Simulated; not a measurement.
Method: PBE (plane waves to 420 eV, PAW).

Planar average of the electrostatic potential across the slab, in eV from the highest filled level, for the (113) surface of silicon, 1 pair of surface atoms bonded, H on a paired Si at depth 0.0 Å, Cl on the other 3 dangling bonds (bottom of the slab: built like the top, H on every dangling bond, free):

(z (Å), V (eV)): (3.81, 4.80); (4.11, 4.80); (4.40, 4.80); (4.69, 4.80); (4.99, 4.80); (5.28, 4.80); (5.57, 4.80); (5.87, 4.80); (6.16, 4.80); (6.45, 4.80); (6.75, 4.78); (7.04, 4.75); (7.33, 4.66); (7.63, 4.44); (7.92, 3.86); (8.21, 2.62); (8.51, 1.79); (8.80, 1.07); (9.09, -1.55); (9.39, -4.92); (9.68, -6.55); (9.97, -5.65); (10.27, -3.59); (10.56, -3.13); (10.85, -4.72); (11.15, -6.30); (11.44, -5.96); (11.73, -3.98); (12.03, -2.58); (12.32, -3.22); (12.61, -5.32); (12.91, -6.38); (13.20, -5.31); (13.49, -3.23); (13.79, -2.58); (14.08, -4.01); (14.37, -5.96); (14.67, -6.19); (14.96, -4.47); (15.25, -2.71); (15.55, -2.90); (15.84, -4.87); (16.13, -6.35); (16.43, -5.75); (16.72, -3.66); (17.01, -2.52); (17.31, -3.49); (17.60, -5.61); (17.89, -6.38); (18.19, -5.03); (18.48, -3.01); (18.77, -2.67); (19.07, -4.31); (19.36, -6.08); (19.65, -5.98); (19.95, -4.12); (20.24, -2.61); (20.53, -3.15); (20.83, -5.25); (21.12, -6.52); (21.41, -5.68); (21.71, -3.72); (22.00, -3.20); (22.29, -4.72); (22.59, -6.34); (22.88, -5.83); (23.17, -3.07); (23.47, -0.01); (23.76, 0.96); (24.05, -0.43); (24.35, -1.55); (24.64, -1.16); (24.93, 0.63); (25.23, 3.08); (25.52, 4.70); (25.81, 5.39); (26.11, 5.62); (26.40, 5.70); (26.69, 5.73); (26.99, 5.74); (27.28, 5.75); (27.57, 5.75); (27.87, 5.75); (28.16, 5.75); (28.45, 5.75); (28.75, 5.75); (29.04, 5.75)

Slab: 44 atoms, 16.9 Å thick at the start with caps and adatoms; k 4x5x1, smearing 0.025 eV, dipole-corrected; 4 atoms held, the rest relaxed; no symmetry held; no spin, no spin-orbit, no U. In PBE it is, or lies within 0.01 eV a 1x1 cell of, the lowest of the 2 structures of its composition computed so far; subsurface sites and larger cells were not tried.

The surface cell has an area of 49.62 Å². What dipole along the normal does the step between the two vacuum levels imply?

the top vacuum level lies 0.94 eV above the bottom one; p = −ε₀ A ΔV (ε₀ = 0.005526 e/(V·Å)) gives -0.26 e·Å a cell.
